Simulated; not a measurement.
## KNbO3: pressure −2 GPa

The parent structure is KNbO$_{3}$ (space group P4mm, No. 99; a = 3.969 Å, c = 4.067 Å).

The change: a negative pressure, −2 GPa.

Calculations: DFT with PBEsol, PAW potentials and a 420 eV plane-wave cutoff, spin-orbit coupling left out. Γ-centred 8×8×8 mesh, Fermi–Dirac width 0.05 eV.

The density shrinks by 0.079 g/cm³ (4.66 g/cm³ → 4.59 g/cm³) and the lattice parameter a goes up by 0.0095 Å to 3.979 Å. The c/a ratio grows by 0.010 to 1.035 and the shortest interatomic distance drops by 0.011 Å (1.860 Å → 1.849 Å). The enthalpy H = E + PV relative to the base's energy amounts to -0.16 eV/atom and the band gap shrinks by 0.01 eV to 1.56 eV. The gap character is still indirect, A → Γ and the mean gap deformation potential ΔEg/Δln V comes out as -0.6 eV. The width of the top valence band increases by 0.06 eV to 1.41 eV.

Final structure:

```
KNbO3
1.0
    3.97891     0.00000     0.00000
    0.00000     3.97891     0.00000
    0.00000     0.00000     4.11680
Nb K O
1 1 3
Cartesian
  1.98946   1.98946   1.86113
  0.00000   0.00000   3.85507
  1.98946   1.98946   3.70994
  1.98946   0.00000   1.68032
  0.00000   1.98946   1.68032
```

Load acts through the strain it causes; cell and atoms are relaxed under it. Stability against distortions was not tested. This is not the structure that KNbO3 has at room temperature and ambient pressure.
